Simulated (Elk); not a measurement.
Elk 10.2.4, DFT, PBE, all-electron FP-LAPW, Elk's shipped species files: rock-salt MgO (Mg4O4), 8 atoms. Basis and mesh were picked for this test and aren't claimed converged.

```text
tasks
  0

xctype
  20

swidth
  0.001

ngridk
  7 7 7

maxscl
  100

avec
     7.9595264369    0.0000000000    0.0000000000
     0.0000000000    7.9595264369    0.0000000000
     0.0000000000    0.0000000000    7.9595264369

atoms
  2
  'Mg.in'
  4
  0.0000000000 0.0000000000 0.0000000000    0.0 0.0 0
  0.0000000000 0.5000000000 0.5000000000    0.0 0.0 0
  0.5000000000 0.0000000000 0.5000000000    0.0 0.0 0
  0.5000000000 0.5000000000 0.0000000000    0.0 0.0 0
  'O.in'
  4
  0.5000000000 0.0000000000 0.0000000000    0.0 0.0 0
  0.5000000000 0.5000000000 0.5000000000    0.0 0.0 0
  0.0000000000 0.0000000000 0.5000000000    0.0 0.0 0
  0.0000000000 0.5000000000 0.0000000000    0.0 0.0 0
```

The program reports k-points after symmetry: 20, largest matrix size: 449, valence states: 64.

Hardware: Intel Xeon 6 (Granite Rapids), 96 cores on 1 socket, 2 hardware threads a core, 3 L3 cache groups, 3 NUMA nodes.

Times are wall-clock medians of two to five runs, from launch to exit, with nothing else on the machine. Unless noted, each process is bound to its own block of adjacent cores. Build: conda-forge: no MPI, OpenMP (GNU), OpenBLAS with its own threads, FFTW. Other compilers and libraries give other times. Scratch files lie in a memory file system.

Started as
```bash
OMP_NUM_THREADS=32 OPENBLAS_NUM_THREADS=1 elk
```
(32 threads, 1 BLAS thread, broydpm = [0.4, 0.15] (default)) it takes 3.4 s and 16 self-consistent loops.

Estimate the wall time with broydpm = [0.1, 0.15].

About 5.1 s (3 runs within 16 %): 1.5× as long. The count of self-consistent loops goes from 16 to 25. The energy stays the same within the spread of repeated runs.
